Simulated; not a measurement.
A geometry from early in the relaxation of Li on the 1x1 (110) surface of zinc-blende InP (cut with top plane In + P), one in a 2x1 cell, started at the site 'bridge In-P (span 5.2 Å)'.

Host crystal: zinc-blende InP, with a band gap (PBE, scalar-relativistic without spin-orbit coupling).

```yaml
crystal:
  lattice:
    - [8.42871, 0.00000, 0.00000]
    - [0.00000, 5.96000, 0.00000]
    - [0.00000, 0.00000, 27.50000]
  atoms:
    - { symbol: In, position: [0.25000, 0.55028, 0.36260] }
    - { symbol: In, position: [0.75000, 0.55028, 0.36260] }
    - { symbol: P, position: [0.00000, 0.76054, 0.33871] }
    - { symbol: P, position: [0.50000, 0.76054, 0.33871] }
    - { symbol: In, position: [0.00000, 0.97719, 0.42064] }
    - { symbol: In, position: [0.50000, 0.97719, 0.42064] }
    - { symbol: P, position: [0.25000, 0.22816, 0.42353] }
    - { symbol: P, position: [0.75000, 0.22816, 0.42353] }
    - { symbol: In, position: [0.25000, 0.48181, 0.50000] }
    - { symbol: In, position: [0.75000, 0.48181, 0.50000] }
    - { symbol: P, position: [0.00000, 0.73588, 0.50000] }
    - { symbol: P, position: [0.50000, 0.73588, 0.50000] }
    - { symbol: In, position: [0.00000, 0.97718, 0.57935] }
    - { symbol: In, position: [0.50000, 0.97718, 0.57935] }
    - { symbol: P, position: [0.25000, 0.22815, 0.57647] }
    - { symbol: P, position: [0.75000, 0.22815, 0.57647] }
    - { symbol: In, position: [0.25000, 0.55027, 0.63740] }
    - { symbol: In, position: [0.75000, 0.55027, 0.63740] }
    - { symbol: P, position: [0.00000, 0.76053, 0.66129] }
    - { symbol: P, position: [0.50000, 0.76053, 0.66129] }
    - { symbol: Li, position: [0.12500, 0.15540, 0.68965] }
```

Slab: 21 atoms, 8.9 Å thick at the start under the adsorbate (thin: gaps and levels are the slab's own); k 3x4x1, smearing 0.01 eV, dipole-corrected; one frame; no symmetry held; spin-polarised, no spin-orbit, no U, no dispersion correction.

Task: Which of the free atoms feel forces over three tenths of the largest in PBE, and what are they? Held atoms (counted from 1): 1, 2, 3, 4, 5, 6, 7, 8.

Result: 

| atom | Fx (eV/Å) | Fy | Fz |
|---|---|---|---|
| In17 | 0.33 | -0.39 | 0.53 |
| Li21 | -0.07 | -0.40 | -0.20 |
| P19 | 0.12 | 0.36 | 0.12 |
| In18 | -0.36 | 0.01 | -0.06 |
| In13 | -0.04 | -0.02 | -0.35 |
| P16 | 0.11 | 0.24 | 0.06 |
